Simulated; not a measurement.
Start of a relaxation of GaN-ML on TaS2 (TaS2 trigonal-prismatic (1H); facing atoms over hollows or bridges; GaN-ML a predicted or substrate-bound sheet, here free; layers strained to one cell):

```xyz
5
Lattice="3.3128 0.0000 0.0000 -1.6564 2.8690 0.0000 0.0000 0.0000 24.4900" Properties=species:S:1:pos:R:3 pbc="T T T"
S      1.6564     0.9563     9.0000
Ta     0.0000     1.9127    10.5700
S      1.6564     0.9563    12.1400
Ga     0.0000     0.0000    15.4900
N      0.0000     1.9127    15.4900
```

Level of theory: PBE (plane waves to 420 eV, PAW). Scalar-relativistic, without spin–orbit coupling; the runs are not spin-polarised. Its k-point mesh 15×15×1, Fermi–Dirac width 0.05 eV. A dipole correction is on.

Without a dispersion term the force test is met over a range of spacings. Held fixed: the whole cell; free forces relaxed under 0.012 eV/Å.

Q: What does it relax into, and how much energy is released?

A: The energy falls by 0.009 eV, and the end has space group P3m1, which the start had and the run cannot lower; the largest move of an atom within the cell is 0.254 Å (N5).

```xyz
5
Lattice="3.3128 0.0000 0.0000 -1.6564 2.8690 0.0000 0.0000 0.0000 24.4900" Properties=species:S:1:pos:R:3 pbc="T T T"
S      1.6564     0.9563     8.8371
Ta     0.0000     1.9127    10.4064
S      1.6564     0.9563    11.9789
Ga     0.0000     0.0000    15.7239
N      0.0000     1.9127    15.7437
```
